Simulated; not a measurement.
The reference is TiO2 in the anatase structure (space group I4_1/amd, No. 141; a = 3.799 Å, c = 9.701 Å). Axes: x, y, z lie along a, b, c of the conventional cell.

Calculations: PBE (plane waves to 420 eV, PAW, no spin-orbit coupling).

Strains are applied to the cell and any free atomic positions relax; under biaxial strain the out-of-plane vector relaxes too.

One change was made to it. Results:

```json
[
 {"quantity": "energy relative to the base (free energy F)", "base": "0 meV/atom", "after": "+19 meV/atom"},
 {"quantity": "pressure (mean of the normal stresses, compression positive)", "base": "0.00 GPa", "after": "-7.81 GPa"},
 {"quantity": "smallest direct gap", "base": "2.43 eV", "after": "2.41 eV"}
]
```

**Question.** Which of these changes matches the shifts?
A) isotropic strain −5.69 %
B) tensor shear ε_xy = −3.20 %
C) uniaxial strain ε_zz = +5.33 %
D) biaxial strain +0.75 %, plane normal [001], relaxed out of plane
E) tensor shear ε_xz = +3.65 %

**Answer.** C, uniaxial strain ε_zz = +5.33 %. For comparison, the energy relative to the base in the other runs: isotropic strain −5.69 % gives +0.244 eV/atom; biaxial strain +0.75 %, plane normal [001], relaxed out of plane gives +1.1 meV/atom; tensor shear ε_xy = −3.20 % gives +8.9 meV/atom; tensor shear ε_xz = +3.65 % gives +9.4 meV/atom.

Gaps are read on the SCF mesh and a high-symmetry path. No phonon test of stability was made. All final runs are without spin polarisation.

The program is a first-principles code.
